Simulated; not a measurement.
Worked sum: energy of the reaction between neutral defects in Si (diamond, Fd-3m)

Consider the energy of the reaction between neutral defects in Si (diamond, Fd-3m). Reaction: cell B + cell C → cell A + 64 Si (diamond). The sign is products less reactants.

A: a supercell of 64 sites of Si (diamond, Fd-3m) with one empty Si site amid 3 Si and the C; C on a Si site next to it (3 Si at 1.89 Å); the closest two of these centres are 2.9 Å apart; spin state with PBE: run without spin.

B: a supercell of 64 sites of Si (diamond, Fd-3m) with C on a Si site (4 Si at 2.03 Å); spin state with PBE: run without spin.

C: a supercell of 64 sites of Si (diamond, Fd-3m) with one empty Si site amid 4 Si; spin state with PBE: run without spin.

Setting: static, neutral cells (PAW) whose structures rest at the PBE level. The program runs with its default PAW set. Other levels take these structures. The lattices are those relaxed with PBE, so at other levels the solids can be strained, which adds to the spread. Larger cells are relaxed from a start prepared with the learned potential CHGNet till forces fall under 0.03 eV/Å, which some starts already meet. A dispersion term (D3(BJ), or D4 for r2SCAN) was computed beside these levels and is taken off wherever the name lacks it. The PAW files were made for PBE and serve at the other functionals too. Space groups of crystals are read within 0.01 Å. Cell B has symmetry P-43m within 0.02 Å and got no random move, so less symmetric positions, which may lie lower, weren't tried. Cell C has symmetry P-42m within 0.02 Å and got no random move, so less symmetric positions, which may lie lower, weren't tried.

Total energies of the cells in eV, at zero smearing width. They compare only within one column; the weights balance every element.

```tsv
cell	atoms	weight	r2SCAN	r2SCAN+D4
A: Si:C_Si + V_Si	63	+1	-39868.29890	-39875.60039
B: Si:C_Si	64	−1	-40510.85470	-40518.24666
C: Si:V_Si	63	−1	-40256.91709	-40264.35601
Si (diamond)	64	+1	-40900.05066	-40907.53775
```

r2SCAN: (-39868.29890) − (-40510.85470) − (-40256.91709) + (-40900.05066) = -0.578 eV.

r2SCAN+D4: (-39875.60039) − (-40518.24666) − (-40264.35601) + (-40907.53775) = -0.535 eV.

What follows from the r2SCAN value: Per mole of the reaction as written, -0.578 eV × 96.485 = -55.8 kJ.
